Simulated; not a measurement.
The slab is C(111) 1x1 surface, 12 top atoms, 3 bilayers, bottom bilayer H-capped and fixed, every top atom capped by H; cell 7.5 x 8.7 Å; about 5 Å thick over the host's atoms, 36 atoms held. Level of theory: PBE-D3(BJ) (plane waves to 420 eV, PAW). k mesh 2 x 1 x 1. The slab states were run without spin polarisation. Slab thickness, cell and mesh are as stated and are not converged limits. No zero-point or entropy terms are included. Each state was relaxed from one prepared geometry.

One BF3 a cell is brought to C(111):H. Relaxed result near the molecule:

```
atom    x (Å)  y (Å)   z (Å)
-----  ------  -----  ------
H(15)   1.256  2.174   7.819
H(30)  -0.003  4.353   7.818
H(31)   1.257  6.534   7.818
H(47)   3.774  2.173   7.818
H(62)   2.515  4.351   7.812
H(63)   3.774  6.534   7.818
H(94)   5.033  4.353   7.818
B(a0)   2.514  4.494  10.307
F(a1)   3.590  3.722  10.334
F(a2)   1.307  3.950  10.331
F(a3)   2.645  5.812  10.300
```

**Question.** What is the adsorption energy against the free BF3 and the slab before, and how much of it is dispersion?

**Answer.** -0.17 eV (negative: bound); the D3 term gives -0.18 eV of it. Its closest contacts to the rest of the cell: B(a0)...H(62) 2.50 Å, F(a1)...H(62) 2.81 Å, F(a3)...H(63) 2.82 Å.
